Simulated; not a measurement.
## BeS: strain along the normal

BeS (zinc blende, F-43m, 14.156 Å³/atom at rest) under an equal strain ε in the (001) plane with the normal axis free, as in a coherent film. PBEsol in a plane-wave DFT program (PAW, default set), 420 eV, 12×12×12 Γ-centred mesh, Fermi-Dirac smearing 0.05 eV; ions are relaxed within the symmetry of each cell.

Here s stands for strain and y for normal strain.

| strain (%) | normal strain (%) |
|---|---|
| -3.00 | ? |
| -1.50 | 1.20 |
| -1.00 | 0.80 |
| -0.50 | 0.40 |
| 0.00 | 0.00 |
| 0.50 | -0.41 |
| 1.00 | -0.83 |
| 1.50 | -1.25 |

Question: Using a straight line, estimate the missing y at s = -3.00 from the other rows, showing the fit.

Answer: Means: s 0, y -0.013. About the means, the sum of products is -5.7100 and the sum of squares of s is 7.0000; the slope is their ratio. Least squares gives y = -0.013 - 0.8157·s. Residuals (row less fit): -0.011, -0.003, 0.005, 0.013, 0.011, -0.001, -0.013; standard error 0.011 (degrees of freedom: 5). The slope, -0.82 ± 0.00, is the elastic response of the normal axis, −2C12/C11 for this plane. At the withheld row, y = -0.013 - 0.8157 × (-3.0) = 2.434%. The calculation gives 2.38%, 0.054% below the prediction (1.5 % of the range of y in the table). The row lies outside the fitted rows, so this is an extrapolation. From the scatter of the fitted rows alone, a prediction at this place has a standard error of 0.017%, so the miss is 3.2 times that.

One order more, fitted to all 13 runs of the series, follows each within 0.01, so the miss is the next term of a smooth law. Rows are the converged runs of the series near zero and its far end; series whose fitted rows scatter by over a few per cent of the range, as at a crossing or softening among them, aren't shown in this form. Most that stay on the fit to the last digits aren't either.
